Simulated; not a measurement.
Li2S: strain along the normal

Li2S (antifluorite, Fm-3m, 15.069 Å³/atom at rest) under an equal strain ε in the (001) plane with the normal axis free, as in a coherent film. PBEsol in a plane-wave DFT program (PAW, default set), 420 eV, 10×10×10 Γ-centred mesh, Fermi-Dirac smearing 0.05 eV; ions are relaxed within the symmetry of each cell.

Here s stands for strain and y for normal strain.

| strain (%) | normal strain (%) |
|---|---|
| -1.50 | 0.73 |
| -1.00 | 0.49 |
| -0.50 | 0.25 |
| 0.00 | 0.00 |
| 0.50 | -0.24 |
| 1.00 | -0.47 |
| 1.50 | -0.68 |
| 3.00 | ? |

Fit y of the 7 rows that show it with a straight line. Means: s 0, y 0.011. About the means, the sum of products is -3.3200 and the sum of squares of s is 7.0000; the slope is their ratio. Least squares gives y = 0.011 - 0.4743·s. Residuals (row less fit): 0.008, 0.005, 0.002, -0.011, -0.014, -0.007, 0.020; standard error 0.013 (degrees of freedom: 5). The slope, -0.47, is the elastic response of the normal axis, −2C12/C11 for this plane.

Estimate the missing y (s = 3.00); what did the run itself give?

y = 0.011 - 0.4743 × 3.0 = -1.412%. The calculation gives -1.32%, 0.092% above the prediction (4.5 % of the range of y with this row included). The row lies outside the fitted rows, so this is an extrapolation. From the scatter of the fitted rows alone, a prediction at this place has a standard error of 0.020%, so the miss is 4.6 times that.

One order more, fitted to all 13 runs of the series, follows each within 0.01, so the miss is the next term of a smooth law. Rows are the converged runs of the series near zero and its far end; series whose fitted rows scatter by over a few per cent of the range, as at a crossing or softening among them, aren't shown in this form. Most that stay on the fit to the last digits aren't either.
